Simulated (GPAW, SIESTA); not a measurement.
A SIESTA input for a self-consistent single point of PtTe2 (P-3m1, 3 atoms in the cell) (DFT, LDA PW92, numerical atomic orbitals DZP, PseudoDojo LDA standard norm-conserving potentials (rewritten from UPF to PSML)):

```
# files in the folder: Te.psml Pt.psml (PseudoDojo LDA standard)
SystemName  PtTe2
SystemLabel siesta

NumberOfAtoms                3
NumberOfSpecies              2
%block ChemicalSpeciesLabel
  1 52 Te
  2 78 Pt
%endblock ChemicalSpeciesLabel
LatticeConstant              1.0 Ang
%block LatticeVectors
     2.015000000   -3.490082380    0.000000000
     2.015000000    3.490082380    0.000000000
     0.000000000    0.000000000    5.220000000
%endblock LatticeVectors
AtomicCoordinatesFormat      Fractional
%block AtomicCoordinatesAndAtomicSpecies
     0.333333330    0.666666670    0.254000000  1
     0.666666670    0.333333330    0.746000000  1
     0.000000000    0.000000000    0.000000000  2
%endblock AtomicCoordinatesAndAtomicSpecies

XC.functional                LDA
XC.authors                   PW92
PAO.BasisSize                DZP
PAO.EnergyShift              0.005 Ry
MeshCutoff                   300 Ry
%block kgrid.MonkhorstPack
   10   0   0  0.0
    0  10   0  0.0
    0   0   7  0.0
%endblock kgrid.MonkhorstPack
OccupationFunction           MP
OccupationMPOrder            0
ElectronicTemperature        0.2 eV

MaxSCFIterations             150
SCF.Mixer.Method             Broyden
SCF.Mixer.Weight             0.2
SCF.Mixer.History            6
SCF.DM.Tolerance             1.0E-04
Diag.ParallelOverK           true
WriteForces                  true
```

**Question.** Translate this input to GPAW.

**Answer.** This is the input that was run; spellings and numerical settings could be chosen otherwise.

```python
from ase import Atoms
from ase.units import GPa
from gpaw import GPAW

atoms = Atoms(['Te', 'Te', 'Pt'],
              cell=[[2.015000, -3.490082, 0.000000],
                    [2.015000, 3.490082, 0.000000],
                    [0.000000, 0.000000, 5.220000]],
              positions=[[2.015000, 1.163361, 1.325880],
                         [2.015000, -1.163361, 3.894120],
                         [0.000000, 0.000000, 0.000000]],
              pbc=True)

calc = GPAW(mode={'name': 'pw', 'ecut': 600},
            xc='LDA',
            kpts={'size': (10, 10, 7), 'gamma': True},
            occupations={'name': 'methfessel-paxton', 'width': 0.2, 'order': 0},
            nbands=-9,
            convergence={'density': 1e-05},
            symmetry={'symmorphic': False, 'tolerance': 0.0005},
            maxiter=120,
            txt='-')

atoms.calc = calc

energy = atoms.get_potential_energy()
print('Energy (eV):', round(energy, 6))
forces = atoms.get_forces()
print('Forces (eV/Ang):')
print(forces.round(5))
stress = atoms.get_stress()
print('Stress (GPa, Voigt):', (stress / GPa).round(4))
```

Basis, cutoffs, solver keys and any potentials are the target program's own. This input uses DFT LDA (Perdew-Wang 92), plane waves, GPAW PAW datasets LDA (gpaw-data 1.0.1). LDA parametrisations can differ slightly between programs.

The starting cell has typed, rounded lattice constants, without a prior relaxation at this level.
